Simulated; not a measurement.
Worked example: self-consistent single point of La3Ga (Pm-3m, 4 atoms in the cell) in the unnamed code.

Computed with PBEsol with spin-orbit coupling, PAW files made with PBE (plane waves; the unnamed code).

```yaml
crystal:
  lattice:
    - [4.98640, 0.00000, 0.00000]
    - [0.00000, 4.98640, 0.00000]
    - [0.00000, 0.00000, 4.98640]
  atoms:
    - { symbol: La, position: [0.00000, 0.50000, 0.50000] }
    - { symbol: La, position: [0.50000, 0.00000, 0.50000] }
    - { symbol: La, position: [0.50000, 0.50000, 0.00000] }
    - { symbol: Ga, position: [0.00000, 0.00000, 0.00000] }
```

Reference input (self-consistent single point, DFT, PBEsol, plane waves, PAW files made with PBE): basis.ecutwfc = 420 eV; kpoints.mp_grid.grid = 7 7 7; hamiltonian.xc = pbesol; hamiltonian.pseudopotentials = {kind: paw} (an earlier, softer set of the program's PAW files); scf.occupations.method = fermi_dirac; scf.occupations.width = 0.05 eV. This run's input differs from it in these lines:

Unnamed-code input:
```diff
@@ -20,3 +20,6 @@
     paw: { folder: ./paw }
-    kind: paw
+    kind: paw_fr
+magnetization:
+  noncollinear: true
+  spin_orbit: true
 scf:
```

The program printed (abridged):

```
SCF iter   1: F=—  HF=-22246.470821 eV  |F-HF|=—  |Δ(HF+E_count)|=         —  Δρ=4.72e-2  dr2=7.66e0  dr2_m=0.00e0 (ungated)  ethr=3.10e-3  |M|=0.00e0 ∫|m|=0.00e0 μB  |m|>n=0.0e0 m-floor=0.0e0 τ_xc=0.0e0  β_m=0.30  ⟨swp⟩=5.2  Hψ=3305  notcnv=0  defer=2
all-band conjugate gradients solve this SCF's bands
preconditioner: auto → Kerker (q_TF=auto, 2.313 Å⁻¹)
spin=Noncollinear: Kerker preconditioning applied to the charge; magnetization (m_x, m_y, m_z) channels mix plain (no charge-response kernel on spin).
   [... lines left out ...]
SCF iter   8: F=—  HF=-22244.340842 eV  |F-HF|=—  |Δ(HF+E_count)|=   3.67e-5  Δρ=2.33e-5  dr2=5.79e-7  dr2_m=0.00e0 (ungated)  ethr=4.40e-8  |M|=0.00e0 ∫|m|=0.00e0 μB  |m|>n=0.0e0 m-floor=0.0e0 τ_xc=0.0e0  β_m=0.97  ⟨swp⟩=2.0  Hψ=1042  notcnv=0
SCF iter   9: F=-22244.340842 eV  HF=-22244.340842 eV  |F-HF|=1.80e-8  |Δ(HF+E_count)|=   2.75e-8  Δρ=4.01e-6  dr2=2.84e-8  dr2_m=0.00e0 (ungated)  ethr=2.17e-10  |M|=0.00e0 ∫|m|=0.00e0 μB  |m|>n=0.0e0 m-floor=0.0e0 τ_xc=0.0e0  ⟨swp⟩=10.9  Hψ=3110  notcnv=0
SCF 1 converged in 9 iterations: F = -22244.340842 eV  dr2 = 2.84e-8
Magnetization: |M| = 0.0000 μB,  M = (+0.0000, +0.0000, +0.0000) μB
Absolute magnetization: 0.0000 μB (∫|m|)
  site 0: m = (+0.0000, +0.0000, +0.0000) μB, |m| = 0.0000 μB  (R = 1.45 Å)
  site 1: m = (+0.0000, +0.0000, +0.0000) μB, |m| = 0.0000 μB  (R = 1.45 Å)
  site 2: m = (+0.0000, +0.0000, +0.0000) μB, |m| = 0.0000 μB  (R = 1.45 Å)
  site 3: m = (+0.0000, +0.0000, +0.0000) μB, |m| = 0.0000 μB  (R = 1.45 Å)
Free energy (F): -22244.340842 eV
Internal energy: -22244.292220 eV  (E = F + TS)
E sigma→0 (E₀):  -22244.316531 eV
Entropy (-TS):   -0.048622 eV (-12.156 meV/atom)
Fermi energy:    11.083032 eV
--- Forces (eV/Å), atoms counted from 1 ---
  atom   1  La     0.00000000    -0.00000000     0.00000000
   [... zero for the other atoms too ...]
--- Stress (GPa, compression-positive) ---
       -3.422995      -0.000000       0.000000
       -0.000000      -3.422995       0.000000
        0.000000       0.000000      -3.422995
  P = ⅓ Tr σ = -3.4230 GPa (-34.230 kbar)
  The stress holds the Pulay correction. Without it, at fixed plane waves, as pw.x and ABINIT print it: P = -3.4579 GPa
```

The run converged in 9 iterations. Against the reference run the pressure hardly changes (-3.44 to -3.42 GPa).

The starting cell comes from a database of computed structures (which also holds hypothetical and non-ambient phases and stackings), without a prior relaxation at this level. Its lattice was rescaled by a random factor within 2.5 % of one. With a pressure of about -3 GPa the cell is away from its equilibrium volume at this level. The unnamed code's pressure includes its estimate of the finite-basis (Pulay) stress.

Cost on one core of a shared machine: roughly 40 s.
